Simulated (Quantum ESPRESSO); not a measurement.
## Input and output of a self-consistent single point for Sr2Mg (C2/c, 6 atoms in the cell) (Quantum ESPRESSO)

Computed with LDA (PZ), GBRV 1.5 ultrasoft (LDA) pseudopotentials (plane waves; Quantum ESPRESSO 7.5).

Input as run:

```fortran
&control
 calculation = 'scf'
 prefix = 'run'
 outdir = './tmp/'
 pseudo_dir = './'
 verbosity = 'high'
 tprnfor = .true.
 tstress = .true.
/
&system
 ibrav = 0
 nat = 6
 ntyp = 2
 ecutwfc = 40
 ecutrho = 200
 occupations = 'smearing'
 smearing = 'mp'
 degauss = 0.0073499
/
&electrons
 conv_thr = 1e-8
 mixing_beta = 0.5
/
ATOMIC_SPECIES
Sr    87.6200  sr_lda_v1.uspp.F.UPF
Mg    24.3050  mg_lda_v1.4.uspp.F.UPF
CELL_PARAMETERS angstrom
   5.67594500    -3.54461500     0.00000000
   5.67594500     3.54461500     0.00000000
  -4.62077300     0.00000000     6.45080200
ATOMIC_POSITIONS crystal
Sr    0.80385000    0.53935000    0.72850000
Sr    0.19615000    0.46065000    0.27150000
Sr    0.46065000    0.19615000    0.77150000
Sr    0.53935000    0.80385000    0.22850000
Mg    0.91082000    0.08918000    0.25000000
Mg    0.08918000    0.91082000    0.75000000
K_POINTS automatic
3 3 3  1 1 1
```

Output, abridged:

```
     Message from routine setup:
     using ibrav=0 with symmetry is DISCOURAGED, use correct ibrav instead
     G-vector sticks info
     --------------------
     sticks:   dense  smooth     PW     G-vecs:    dense   smooth      PW
     Sum        2291    1829    533                83681    59869    9603

     bravais-lattice index     =            0
     lattice parameter (alat)  =      12.6457  a.u.
     unit-cell volume          =    1751.6509 (a.u.)^3
     number of atoms/cell      =            6
     number of atomic types    =            2
     number of electrons       =        60.00
     number of Kohn-Sham states=           36
     kinetic-energy cutoff     =      40.0000  Ry
     charge density cutoff     =     200.0000  Ry
     scf convergence threshold =      1.0E-08
     mixing beta               =       0.5000
     number of iterations used =            8  plain     mixing
     Exchange-correlation=  SLA  PZ   NOGX NOGC
                           (   1   1   0   0   0   0   0)

     crystal axes: (cart. coord. in units of alat)
               a(1) = (   0.848190  -0.529693   0.000000 )
               a(2) = (   0.848190   0.529693   0.000000 )
               a(3) = (  -0.690509   0.000000   0.963981 )

     reciprocal axes: (cart. coord. in units 2 pi/alat)
               b(1) = (  0.589491 -0.943944  0.422258 )
               b(2) = (  0.589491  0.943944  0.422258 )
               b(3) = ( -0.000000  0.000000  1.037365 )

     ./sr_lda_v1.uspp.F.UPF
     Pseudo is Ultrasoft + core correction, Zval = 10.0
     Using radial grid of  883 points,  6 beta functions with:
     Q(r) pseudized with  6 coefficients,  rinner =    1.400   1.400   1.400
                                                       1.400   1.400

     ./mg_lda_v1.4.uspp.F.UPF
     Pseudo is Ultrasoft, Zval = 10.0
     Using radial grid of  821 points,  7 beta functions with:
   [... lines left out ...]

   Crystallographic axes

     site n.     atom                  positions (cryst. coord.)
         1        Sr     tau(   1) = (  0.8038500  0.5393500  0.7285000  )
         2        Sr     tau(   2) = (  0.1961500  0.4606500  0.2715000  )
         3        Sr     tau(   3) = (  0.4606500  0.1961500  0.7715000  )
         4        Sr     tau(   4) = (  0.5393500  0.8038500  0.2285000  )
         5        Mg     tau(   5) = (  0.9108200  0.0891800  0.2500000  )
         6        Mg     tau(   6) = (  0.0891800  0.9108200  0.7500000  )

     number of k points=    10  Methfessel-Paxton smearing, width (Ry)=  0.0073
                       cart. coord. in units 2pi/alat
        k(    1) = (   0.1964969   0.0000000   0.3136468), wk =   0.1481481
        k(    2) = (   0.1964969   0.0000000  -0.3779297), wk =   0.1481481
        k(    3) = (   0.1964969   0.0000000  -0.0321414), wk =   0.1481481
   [... 7 lines left out ...]

     Dense  grid:    83681 G-vectors     FFT dimensions: (  60,  60,  72)

     Smooth grid:    59869 G-vectors     FFT dimensions: (  54,  54,  64)

     Initial potential from superposition of free atoms

     starting charge      59.2914, renormalised to      60.0000

     negative rho (up, down):  2.564E-01 0.000E+00
     Self-consistent Calculation

     iteration #  1     ecut=    40.00 Ry     beta= 0.50
     Davidson diagonalization with overlap

---- Real-time Memory Report at c_bands before calling an iterative solver
           334 MiB given to the printing process from OS
           118 MiB allocation reported by mallinfo(arena+hblkhd)
------------------
     ethr =  1.00E-02,  avg # of iterations =  2.3

     Threshold (ethr) on eigenvalues was too large:
     Diagonalizing with lowered threshold

     Davidson diagonalization with overlap

---- Real-time Memory Report at c_bands before calling an iterative solver
           404 MiB given to the printing process from OS
           137 MiB allocation reported by mallinfo(arena+hblkhd)
------------------
     ethr =  3.40E-04,  avg # of iterations =  3.7

     negative rho (up, down):  2.563E-01 0.000E+00

     total energy              =    -530.90420062 Ry
     estimated scf accuracy    <       0.25131979 Ry

     iteration #  2     ecut=    40.00 Ry     beta= 0.50
     Davidson diagonalization with overlap

   [... lines left out ...]
     estimated scf accuracy    <       0.00543668 Ry

   [... 3 blocks of this kind left out ...]

     iteration #  7     ecut=    40.00 Ry     beta= 0.50
     Davidson diagonalization with overlap

---- Real-time Memory Report at c_bands before calling an iterative solver
           420 MiB given to the printing process from OS
           152 MiB allocation reported by mallinfo(arena+hblkhd)
------------------
     ethr =  1.54E-09,  avg # of iterations =  4.5

     negative rho (up, down):  2.632E-01 0.000E+00

     total energy              =    -530.93311099 Ry
     estimated scf accuracy    <       0.00000012 Ry

     iteration #  8     ecut=    40.00 Ry     beta= 0.50
     Davidson diagonalization with overlap

---- Real-time Memory Report at c_bands before calling an iterative solver
           422 MiB given to the printing process from OS
           154 MiB allocation reported by mallinfo(arena+hblkhd)
------------------
     ethr =  1.98E-10,  avg # of iterations =  3.4

     negative rho (up, down):  2.632E-01 0.000E+00
     End of self-consistent calculation

          k = 0.1965 0.0000 0.3136 (  7485 PWs)   bands (ev):

   -70.4604 -70.4604 -37.8955 -37.8952 -37.8938 -37.8938 -37.8826 -37.8826
   -31.2885 -31.2792 -31.2668 -31.2631 -13.4608 -13.4421 -13.3648 -13.3575
   -13.3172 -13.3003 -13.2870 -13.2480 -13.2318 -13.2275 -13.2082 -13.2059
     1.1710   2.5576   3.9191   4.1234   4.5256   4.8593   5.1651   5.5226
     5.5394   5.6385   5.7700   6.5139

     occupation numbers
     1.0000   1.0000   1.0000   1.0000   1.0000   1.0000   1.0000   1.0000
     1.0000   1.0000   1.0000   1.0000   1.0000   1.0000   1.0000   1.0000
     1.0000   1.0000   1.0000   1.0000   1.0000   1.0000   1.0000   1.0000
     1.0000   1.0000   1.0000   1.0000   1.0000   1.0072  -0.0277  -0.0000
    -0.0000  -0.0000  -0.0000  -0.0000

          k = 0.1965 0.0000-0.3779 (  7511 PWs)   bands (ev):

   -70.4604 -70.4604 -37.8953 -37.8953 -37.8938 -37.8938 -37.8826 -37.8826
   -31.2874 -31.2801 -31.2682 -31.2619 -13.4694 -13.4352 -13.3521 -13.3478
   -13.3277 -13.3204 -13.2666 -13.2491 -13.2349 -13.2228 -13.2135 -13.2120
     1.3412   2.2435   3.8146   4.2411   4.4825   5.0403   5.2323   5.4970
     5.6032   5.8110   5.8653   6.0069

     occupation numbers
     1.0000   1.0000   1.0000   1.0000   1.0000   1.0000   1.0000   1.0000
     1.0000   1.0000   1.0000   1.0000   1.0000   1.0000   1.0000   1.0000
     1.0000   1.0000   1.0000   1.0000   1.0000   1.0000   1.0000   1.0000
     1.0000   1.0000   1.0000   1.0000   1.0000   0.6818  -0.0186  -0.0000
    -0.0000  -0.0000  -0.0000  -0.0000

   [... 8 blocks of this kind left out ...]

     the Fermi energy is     5.0624 ev

!    total energy              =    -530.93311101 Ry
     estimated scf accuracy    <          9.1E-09 Ry
     smearing contrib. (-TS)   =      -0.00060898 Ry
     internal energy E=F+TS    =    -530.93250203 Ry

     The total energy is F=E-TS. E is the sum of the following terms:
     one-electron contribution =    -329.44394026 Ry
     hartree contribution      =     163.73846640 Ry
     xc contribution           =    -104.99745736 Ry
     ewald contribution        =    -260.22957081 Ry

     convergence has been achieved in   8 iterations

     negative rho (up, down):  2.632E-01 0.000E+00

     Forces acting on atoms (cartesian axes, Ry/au):

     atom    1 type  1   force =     0.00107736    0.00034124    0.00008157
     atom    2 type  1   force =    -0.00107736   -0.00034124   -0.00008157
     atom    3 type  1   force =    -0.00107736    0.00034124   -0.00008157
     atom    4 type  1   force =     0.00107736   -0.00034124    0.00008157
     atom    5 type  2   force =     0.00000000   -0.00361719    0.00000000
     atom    6 type  2   force =     0.00000000    0.00361719    0.00000000

     Total force =     0.005595     Total SCF correction =     0.000082

     negative rho (up, down):  2.632E-01 0.000E+00
          total   stress  (Ry/bohr**3)                   (kbar)     P=      -15.80
  -0.00011917   0.00000000   0.00001072          -17.53        0.00        1.58
   0.00000000  -0.00008346   0.00000000            0.00      -12.28        0.00
   0.00001072   0.00000000  -0.00011965            1.58        0.00      -17.60

   JOB DONE.
```

The run converged in 8 iterations.

The starting cell comes from a database of computed structures (which also holds hypothetical and non-ambient phases and stackings), without a prior relaxation at this level.

Cost on one core of a shared machine: roughly 2 min.
